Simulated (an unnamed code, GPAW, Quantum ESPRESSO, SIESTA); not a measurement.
# K3I2Br (P-3m1, 6 atoms in the cell) computed with different codes at matched settings

Self-consistent single point.

```
CELL_PARAMETERS angstrom
      4.89887     0.00000     0.00000
     -2.44943     4.24255     0.00000
      0.00000     0.00000    12.04285
ATOMIC_POSITIONS crystal
  K  0.00000 0.00000 0.50000
  K  0.33333 0.66667 0.15133
  K  0.66667 0.33333 0.84867
  I  0.33333 0.66667 0.67383
  I  0.66667 0.33333 0.32617
  Br 0.00000 0.00000 0.00000
```

Shared settings, as the unnamed code writes them: kpoints.mp_grid.grid = 8 8 3; scf.occupations.method = fixed. Potentials and cutoffs stand in the table.

```
code                                                                                                                                      model  pressure (GPa)  largest force (eV/Å)  gap on the mesh (eV)       cutoff
----------------  -----------------------------------------------------------------------------------------------------------------------------  --------------  --------------------  --------------------  -----------
SIESTA            GGA PBEsol, numerical atomic orbitals TZP, PseudoDojo PBEsol standard norm-conserving potentials (rewritten from UPF to PSML)           -0.48                 0.067                 3.613  grid 350 Ry
unnamed                                                                                                         PBEsol, PAW files made with PBE           -0.44                 0.017                 3.702      default
Quantum ESPRESSO                                                                           PBEsol, GBRV 1.5 ultrasoft (PBESOL) pseudopotentials           -0.91                 0.016                 3.698        40 Ry
GPAW                                                                                      PBEsol, GPAW PAW datasets PBEsol (made by gpaw-setup)           -0.47                 0.018                 3.708       550 eV
```

Size of the force on each atom (eV/Å): Sizes of forces hide their directions.

```
code                 K1     K2     K3     I4     I5    Br6
----------------  -----  -----  -----  -----  -----  -----
SIESTA            0.000  0.067  0.067  0.015  0.015  0.000
unnamed           0.000  0.017  0.017  0.013  0.013  0.000
Quantum ESPRESSO  0.000  0.016  0.016  0.013  0.013  0.000
GPAW              0.000  0.018  0.018  0.011  0.011  0.000
```

Gaps are read on the mesh.

On the unnamed code's run: spin-orbit coupling is off.

The spread over the programs that give each value: pressure within 0.47 GPa; largest force within 0.051 eV/Å; gap on the mesh within 0.095 eV.

SIESTA uses small atom-centred bases, whose incompleteness enters pressures, forces and empty levels differently from a plane-wave cutoff. The unnamed code's pressure is given at a fixed set of plane waves, as the other plane-wave codes print theirs. Such pressures come out too low when the cutoff is too small. Quantum ESPRESSO's, at 40 Ry, stands apart from the other three and sets the spread in pressure. It wasn't checked at a higher cutoff here, so this spread shouldn't be read as a disagreement between the codes themselves.

On the base mesh (5 5 2) the same programs gave: the unnamed code pressure -0.44 GPa, gap on the mesh 3.702 eV; Quantum ESPRESSO pressure -0.91 GPa, gap on the mesh 3.698 eV; GPAW pressure -0.46 GPa, gap on the mesh 3.709 eV; SIESTA pressure -0.48 GPa, gap on the mesh 3.613 eV.

The starting cell comes from a database of computed structures (which also holds hypothetical and non-ambient phases and stackings), without a prior relaxation at this level.

Left out of this page: CP2K (on another mesh).

Keys are those of the unnamed code.
